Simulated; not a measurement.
A structure of fcc Ag (0 0 1) on rock-salt PbS (0 0 1) (film strained to the substrate, started from cuts of the bulks and a machine-learned relaxation; slabs Pb6S6 and Ag12, which can lie off the formulas) off equilibrium:

```xyz
24
Lattice="4.2486 0.0000 0.0029 0.0000 4.2486 -0.0038 -1.3956 1.7428 30.5555" Properties=species:S:1:pos:R:3 pbc="T T T"
Pb     0.0038     4.2447     4.4178
Pb     2.1265     2.1227     1.3571
Pb     0.0069     4.2394    10.3711
Pb     2.1293     2.1177     7.3640
Pb    -0.0049     4.2500    16.3767
Pb     2.1340     2.1116    13.3185
S      2.1236     2.1204     4.2705
S     -0.0353     4.2474     1.2452
S      2.1309     2.1155    10.3052
S      0.0048     4.2420     7.3147
S      2.0209     2.2244    16.2742
S     -0.0028     4.2485    13.3708
Ag     0.3896     3.8543    21.0712
Ag     2.5168     1.7272    21.0761
Ag     2.5328     3.8307    19.1167
Ag     0.4133     1.7112    19.1174
Ag     0.3717     3.8717    25.1016
Ag     2.4967     1.7470    25.0980
Ag     2.4981     3.8685    23.0909
Ag     0.3751     1.7454    23.0914
Ag     0.3840     3.8698    29.0338
Ag     2.5151     1.7451    29.2248
Ag     2.5021     3.8707    27.1269
Ag     0.3746     1.7456    27.1275
```

Computed with PBE (plane waves to 420 eV, PAW). Spin–orbit coupling is left out; the runs are not spin-polarised. Its k-point mesh 7×7×1, Fermi–Dirac width 0.05 eV.

What forces act on the atoms (eV/Å, in the order given), and what is the pressure?


```tsv
atom	Fx	Fy	Fz
Pb1	-0.007	-0.004	-0.359
Pb2	0.066	-0.001	0.055
Pb3	0.003	-0.003	0.113
Pb4	0.002	-0.001	-0.005
Pb5	0.025	-0.026	0.021
Pb6	-0.033	0.033	0.401
S7	-0.022	0.012	0.130
S8	-0.067	-0.004	0.209
S9	-0.019	0.020	-0.132
S10	0.003	-0.008	0.047
S11	-0.011	0.013	0.012
S12	-0.019	0.018	-0.217
Ag13	0.007	-0.007	0.007
Ag14	0.015	-0.016	0.133
Ag15	-0.013	-0.010	-0.122
Ag16	0.007	0.014	-0.122
Ag17	0.001	-0.002	-0.036
Ag18	0.011	-0.005	0.093
Ag19	0.009	-0.016	0.001
Ag20	0.023	-0.015	-0.002
Ag21	-0.019	0.002	-0.202
Ag22	0.015	0.003	0.004
Ag23	-0.009	0.000	-0.010
Ag24	0.032	0.002	-0.018
```

Pressure: -0.86 GPa.
